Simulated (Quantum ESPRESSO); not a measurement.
A user runs Quantum ESPRESSO on LaScO3 (Pnma, 20 atoms in the cell) and asks whether the run is sound. The aim is a self-consistent single point with DFT, LDA (PZ), plane waves, GBRV 1.5 ultrasoft (LDA) pseudopotentials.

Cell that was meant: a = 5.8035 Å, b = 8.1023 Å, c = 5.6851 Å, α = 90.00°, β = 90.00°, γ = 90.00°.

Part of the input:

```fortran
/
&SYSTEM
   ibrav = 0
   nat = 19
   ntyp = 3
   ecutwfc = 50
   ecutrho = 400
```

Output (repeated stretches shortened):

```
     G-vector sticks info
     --------------------
     sticks:   dense  smooth     PW     G-vecs:    dense   smooth      PW
   [... lines left out ...]
        k(    8) = (   0.3333333  -0.3581427   0.3402796), wk =   0.2222222
        k(    9) = (  -0.3333333   0.0000000   0.3402796), wk =   0.2222222
        k(   10) = (  -0.3333333   0.3581427   0.3402796), wk =   0.2222222

     Dense  grid:   243537 G-vectors     FFT dimensions: (  72, 100,  72)

     Smooth grid:    86157 G-vectors     FFT dimensions: (  50,  72,  50)

     Initial potential from superposition of free atoms

     starting charge     153.8772, renormalised to     154.0000

     negative rho (up, down):  3.330E-01 0.000E+00
     Self-consistent Calculation

     iteration #  1     ecut=    50.00 Ry     beta= 0.70

     negative rho (up, down):  3.230E-01 0.000E+00

     total energy              =   -1141.33648550 Ry
     estimated scf accuracy    <       5.81508984 Ry

     iteration #  2     ecut=    50.00 Ry     beta= 0.70

     negative rho (up, down):  1.764E-01 0.000E+00

     total energy              =   -1138.65624563 Ry
     estimated scf accuracy    <      29.78573339 Ry

     iteration #  3     ecut=    50.00 Ry     beta= 0.70

     negative rho (up, down):  1.916E-01 0.000E+00

     total energy              =   -1144.48565218 Ry
     estimated scf accuracy    <       0.62588258 Ry

   [... 15 blocks of this kind left out ...]

     iteration # 19     ecut=    50.00 Ry     beta= 0.70

     negative rho (up, down):  2.534E-01 0.000E+00

     total energy              =   -1144.50236485 Ry
     estimated scf accuracy    <          1.5E-10 Ry

     iteration # 20     ecut=    50.00 Ry     beta= 0.70

     negative rho (up, down):  2.534E-01 0.000E+00
     End of self-consistent calculation

     highest occupied, lowest unoccupied level (ev):    12.3846   13.1784

!    total energy              =   -1144.50236485 Ry
     estimated scf accuracy    <          4.3E-11 Ry

     convergence has been achieved in  20 iterations

     negative rho (up, down):  2.534E-01 0.000E+00

     Forces acting on atoms (cartesian axes, Ry/au):

     atom    1 type  1   force =    -0.00085850    0.00046755   -0.00258588
     atom    2 type  1   force =    -0.01035900    0.01536949    0.01180511
     atom    3 type  1   force =     0.02053676    0.01796645   -0.00899562
     atom    4 type  1   force =    -0.00181476   -0.01388933   -0.00560532
     atom    5 type  2   force =     0.00116424    0.00432773    0.00168174
   [... lines left out ...]
     Total force =     0.066358     Total SCF correction =     0.000021
   [... lines left out ...]

     negative rho (up, down):  2.534E-01 0.000E+00
          total   stress  (Ry/bohr**3)                   (kbar)     P=      -74.20
  -0.00050529  -0.00000463  -0.00000924          -74.33       -0.68       -1.36
  -0.00000463  -0.00049949   0.00001172           -0.68      -73.48        1.72
  -0.00000924   0.00001172  -0.00050846           -1.36        1.72      -74.80

   JOB DONE.
```

**Question.** Can these results be used? Check the input.

**Answer.** The run is not sound. The fault is an atom count that does not match the list of atoms. The program trusts the stated count: too many runs off the end of the list, too few drops the atoms left over, here the last O, with only a warning in the log. To fix it, make the count match the list. The run converged in 20 iterations without an error; against the sound input the pressure goes from -7.93 to -7.42 GPa, the largest force goes from 0.090 to 0.872 eV/Å and the gap on the mesh goes from 3.883 to 0.794 eV. The full log also holds: “Warning: card O     0.2962800000    0.5535200000    0.7036200000 ignored”.

An input that runs soundly differs in these lines (not the only fix; some lines may just follow from the change or write a value another way):
```diff
-   nat = 19
+   nat = 20
```

With that input, the run converged in 14 iterations: free energy E − TS -16015.7683 eV; top of the valence band (on the code's own zero) 9.64 eV; gap on the k-point mesh 3.88 eV; pressure -7.93 GPa; largest force (vector length) 0.090 eV/Å (DFT, LDA (PZ), plane waves, GBRV 1.5 ultrasoft (LDA) pseudopotentials).

On the sound input: the starting cell comes from a database of computed structures (which also holds hypothetical and non-ambient phases and stackings), without a prior relaxation at this level. With a pressure of about -8 GPa the cell is away from its equilibrium volume at this level.
